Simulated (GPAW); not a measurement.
A working GPAW input for CdSe (F-43m, 2 atoms in the cell) (DFT PBE, plane waves, GPAW PAW datasets PBE (gpaw-data 1.0.1)):

```python
from ase import Atoms
from ase.dft.kpoints import monkhorst_pack
from ase.units import GPa
from gpaw import GPAW, PW, FermiDirac

atoms = Atoms(['Cd', 'Se'],
              cell=[[0.000000, 3.128912, 3.128912],
                    [3.128912, 0.000000, 3.128912],
                    [3.128912, 3.128912, 0.000000]],
              scaled_positions=[[0.000000, 0.000000, 0.000000],
                                [0.750000, 0.750000, 0.750000]],
              pbc=True)

calc = GPAW(mode=PW(600),
            xc='PBE',
            kpts=monkhorst_pack((9, 9, 9)) + [0.5 / 9, 0.5 / 9, 0.5 / 9],
            occupations=FermiDirac(0.02),
            nbands=-6,
            convergence={'forces': 0.001, 'bands': -4},
            symmetry={'symmorphic': False, 'tolerance': 0.0005},
            maxiter=100)

atoms.calc = calc

energy = atoms.get_potential_energy()
print('Energy (eV):', round(energy, 6))
forces = atoms.get_forces()
print('Forces (eV/Ang):')
print(forces.round(5))
stress = atoms.get_stress()
print('Stress (GPa, Voigt):', (stress / GPa).round(4))
```

The run converged in 14 iterations: free energy E − TS (from the program's reference atoms) -5.6857 eV; top of the valence band (on the code's own zero) 2.75 eV; gap on the k-point mesh 0.84 eV; pressure -1.43 GPa. Each of these slips is then made, one at a time:

(1)
```diff
-                                [0.750000, 0.750000, 0.750000]],
-              pbc=True)
+                                [0.750000, 0.750000, 0.750000]])
```

(2)
```diff
-            occupations=FermiDirac(0.02),
+            occupations=FermiDirac(298.15),
-            maxiter=100)
+            maxiter=40)
```

Problem. What happens in each case?

Solution. 
(1) Periodic boundary conditions left out. The program stopped before any SCF iteration, with the message: ValueError: K-points can only be used with PBCs!.

(2) An energy in the wrong unit. The run ended unconverged after 40 iterations, with the message: gpaw.KohnShamConvergenceError: Did not converge! See text output for help..

The starting cell comes from a database of computed structures (which also holds hypothetical and non-ambient phases and stackings), without a prior relaxation at this level. Its lattice was rescaled by a random factor within 2.5 % of one.

Left out of this page: 4 runs of the series outside the window shown, repeating another row's setting, or not comparable.
